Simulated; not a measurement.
Structure of liquid or glassy (it is in mid-quench) Si24O48Rh (periodic cell): The frame is taken from the quench, at a set temperature of 2537 K (mean kinetic temperature of the ramp that ends there 3067 K), run with the CHGNet potential and a short-range wall. O atoms were pushed apart under 1.9 Å during the dynamics, to hinder bonds among them. The volume is set by the preparation, not predicted. It is a model cell: composition and starting density were chosen by hand, and all elements were melted together. Levels lie close to the Fermi energy in this frame, and no moments were tried. The stretch lasted under a few ps.

```xyz
73
Lattice="10.3215 0.0000 0.0000 0.0000 10.3215 0.0000 0.0000 0.0000 10.3215" Properties=species:S:1:pos:R:3 pbc="T T T"
Si     0.1223     5.5753     2.4199
Si     2.4299     0.9590     5.9652
Si     1.6378     3.8758     0.0751
Si     4.0704     2.4633     9.9914
Si     9.8271     8.1807     1.3470
Si     5.0728     7.5914     2.4968
Si     7.4779     2.2345     7.4006
Si     7.8891     3.9863     2.4833
Si     6.0218     4.9381     0.5902
Si     3.7319     9.1277     7.8891
Si     3.7408     6.2123     6.5764
Si     0.3815     9.8763     3.7351
Si     8.8845     7.4588     9.0614
Si     0.9345     8.6277     9.0692
Si     9.8571     1.4624     9.4794
Si     5.5295     8.0507     5.0751
Si     8.6564     0.4889     2.0244
Si     5.3706     0.0510     1.2793
Si     2.2405     7.1826     3.8862
Si     4.5810     0.6238     4.4004
Si     7.3355     2.3178     4.3735
Si     3.0397     3.3518     7.8296
Si     7.4071     4.8822     8.3700
Si     6.7446     9.0999     7.7262
O      4.7244     1.0785    10.2425
O      4.2853     2.5477     8.5007
O      0.0025     7.5781     8.2911
O      7.9209     1.7946     2.8225
O      6.9304     8.2131     6.0645
O      1.2052     8.3271     3.5502
O      6.1204     1.2365     4.7741
O     10.2675     0.8851     3.0606
O      8.6999     9.1961     2.3506
O      1.0941     7.8438     0.6686
O      5.2213     9.2569     8.3814
O      1.0481     4.7756     1.1903
O      3.6874     7.5938     3.2923
O      6.1500     7.4542     3.6130
O      7.1087     4.0686     3.9657
O      5.0120     6.4472     5.6425
O      4.7966     3.6731     0.4143
O      1.5828     0.0403     4.8173
O      2.1917     2.1767     7.0265
O      3.7706     4.6222     7.0482
O      8.1149     2.5927     5.8281
O      9.5152     4.1244     2.7088
O      5.1196     8.9075     1.4341
O      8.6762     1.2023     0.5211
O      5.2967     5.9435     1.5836
O      3.8028     1.5324     5.1916
O      7.1838     3.7915     0.9867
O      8.9236     1.8472     8.1715
O      6.2817     5.5866     9.3369
O      8.4708     6.1781     8.2964
O      8.6825     7.7209     0.2762
O      0.0776    10.1415     9.4958
O      8.1304     8.5791     8.2231
O      6.8247     0.3859     1.6021
O      0.3014     2.9563     9.8920
O      2.4936     6.5459     5.4761
O      2.3176     4.3863     8.9543
O      3.2777     0.0124     6.9131
O      7.0923     0.4739     7.0647
O      1.2730     5.7910     3.5367
O      9.6351     9.7161     4.9442
O      4.5384     9.4440     5.0701
O      6.6942     3.8066     7.5434
O      4.0615     7.2530     7.7904
O      9.5356     6.8257     2.0726
O      2.2965     9.2375     8.7840
O      4.3095     0.3988     2.7567
O      2.4705     2.3586     0.2633
Rh     8.2315     8.7414     4.7484
```

The numbers are results of PBE, scalar-relativistic without spin-orbit coupling (plane waves to 420 eV, PAW), not measurements. Sampling: the zone centre alone; Fermi-Dirac width 0.1 eV; no spin polarisation, though the count of electrons is odd. One k-point is coarse where levels lie close to the Fermi energy, as here: forces can move by some tenths of an eV/Å on a denser mesh.

### Question
What static pressure (without the ions' kinetic part) does the frame have on this sampling and cutoff?

### Answer
0.15 GPa

### Question
Predict the force on each atom.

### Answer

```
atom     Fx     Fy     Fz
----  -----  -----  -----
Si1    2.07  -4.09  -0.56
Si2    0.11   0.01  -2.30
Si3   -0.94  -5.47  -2.67
Si4   -1.60   0.03   6.91
Si5    1.34   0.95  -0.89
Si6   -0.82  -1.35  -5.68
Si7    2.46  -3.19  -2.87
Si8    0.96  -2.43   1.02
Si9   -3.70  -2.73  -2.88
Si10  -2.64  -2.61  -0.33
Si11  -1.44  -1.13  -0.87
Si12   3.20  -1.56   3.81
Si13   0.04   0.69  -1.12
Si14  -2.72   1.91   5.27
Si15  -1.65   0.77   3.28
Si16  -0.36  -1.88   1.31
Si17  -1.88   3.61  -1.48
Si18  -2.46   8.06   1.02
Si19  -1.42  -3.54   2.91
Si20   7.70  -4.69  -8.24
Si21  -0.89  -0.71   1.19
Si22   0.09   2.31  -1.19
Si23   2.24   3.31   3.18
Si24  -0.25   4.86  -4.23
O25    2.52  -5.83   3.70
O26   -0.41   0.85  -5.82
O27    2.44   0.79   0.58
O28    0.19   4.29   4.26
O29   -3.25   0.51   3.19
O30   -1.80   2.57  -0.94
O31    0.84   1.28  -1.67
O32   -1.79   0.57  -4.33
O33    2.45  -1.45  -0.24
O34   -2.65   2.56  -2.15
O35    3.23   0.44   0.68
O36   -0.34   2.55   1.22
O37   -0.72  -0.74  -0.74
O38    1.78   1.31   2.08
O39    0.35  -2.20  -2.05
O40    2.23   2.89  -1.93
O41    1.57   2.93   0.69
O42    2.12   2.59   2.53
O43   -1.49   1.62   0.05
O44   -0.61   0.30  -1.15
O45   -0.97  -0.83  -0.35
O46   -0.87   2.50  -0.46
O47   -1.25  -9.30   0.27
O48    3.70  -0.01  -1.82
O49    0.05   3.51   1.75
O50   -7.30   6.32   4.22
O51    1.20   2.18   1.73
O52   -0.22   0.64   0.71
O53   -0.31  -0.51   2.48
O54   -1.85  -4.78  -1.48
O55   -0.98   0.74  -1.86
O56    0.59  -0.40  -1.03
O57   -1.43   1.56   0.77
O58    1.44  -1.11  -0.21
O59   -1.83  -1.91  -1.10
O60    0.25   1.44  -0.04
O61   -0.67  -0.39   0.64
O62    0.68  -2.86   2.06
O63   -1.17  -0.43   2.31
O64    0.71   1.18  -0.63
O65    2.21   1.75   2.08
O66    2.24  -3.87   0.15
O67   -0.89  -4.15  -2.04
O68   -2.47   2.99   0.10
O69   -0.08  -3.59   3.42
O70    4.63  -0.43  -0.99
O71    1.10   1.03   0.42
O72    2.00   2.28   0.03
Rh73  -2.64  -2.50  -3.68
```
(forces in eV/Å)
